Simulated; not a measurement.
Start from Bi₂Te₃ in the Bi2Te3 type structure (space group R-3m, No. 166; a = 4.3152 Å, c = 29.6191 Å (hexagonal axes)).

Modification: the layers are restacked (one layer a cell, next layer not shifted, start P-3m1; a/√3 is a third of the long diagonal of a hexagonal layer's cell, and shifts in brackets are in units of the in-plane vectors) and relaxed.

Levels (PAW): PBEsol-D3(BJ) (420 eV, no spin-orbit coupling); r2SCAN (500 eV, spin-orbit coupling left out).

The geometry is relaxed with PBEsol-D3(BJ).

| Item | Result |
|---|---|
| PBEsol-D3(BJ) band gap | 0.32 eV |
| PBEsol-D3(BJ) gap character | direct at Γ |
| PBEsol-D3(BJ) smallest direct gap | 0.32 eV |
| PBEsol-D3(BJ) width of the top valence band | 1.73 eV |

Q: What does r2SCAN give at this geometry for the band gap, gap character, smallest direct gap and width of the top valence band?

A: The band gap increases by 0.19 eV, from 0.32 eV to 0.51 eV; the gap character (in this cell's own zone, which can be folded) goes from direct at Γ to indirect, Γ → K; the smallest direct gap rises by 0.31 eV (0.32 eV → 0.63 eV); the width of the top valence band grows by 0.18 eV, from 1.73 eV to 1.91 eV.

Single points use the geometry relaxed with PBEsol-D3(BJ). Spin-orbit coupling, missing from both runs, is strong with Bi and Te and inverts the band edges of bulk Bi2Te3 at Γ, so these gaps and their character compare the two functionals only and are no prediction for a measured gap. Whether these cells are dynamically stable was not tested. Labels are those of the standard path for the cell's own space group.
